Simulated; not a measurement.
# Generalised stacking-fault line: ZnO (wurtzite), prismatic {10-10} plane, cut in the gap of 0.95 Å between OZn and OZn layers, slip along 1/3<11-20>

The numbers are results of PBE (plane waves to 420 eV, PAW), not measurements.

One fault in a tilted periodic cell of 12 layers (17.041 Å high, held); atoms relax along the normal alone, which with the held height raises the peaks somewhat. Slip vector 3.280 Å long. k-points: Γ-centred 8×5×2 mesh; occupations: Fermi-Dirac, 0.050 eV; spin polarisation not allowed. Scalar-relativistic, no spin-orbit coupling.

```tsv
fraction of slip	γ (mJ/m²)
0.000	0
0.083	393
0.167	953
0.250	1317
0.333	1521
0.417	1624
0.500	1655
0.583	1624
0.667	1521
0.750	1316
0.833	953
0.917	393
```

| Quantity | Result |
|---|---|
| highest fault energy on the line | 1660 mJ/m² at 0.50 of the slip |
| inner minima (faults that can rest on this line) | none on the points computed |
| steepest rise (ideal shear stress of rigid slip, from neighbouring points) | 20 GPa |
| pressure of the held cell at the peak | 5.56 GPa |
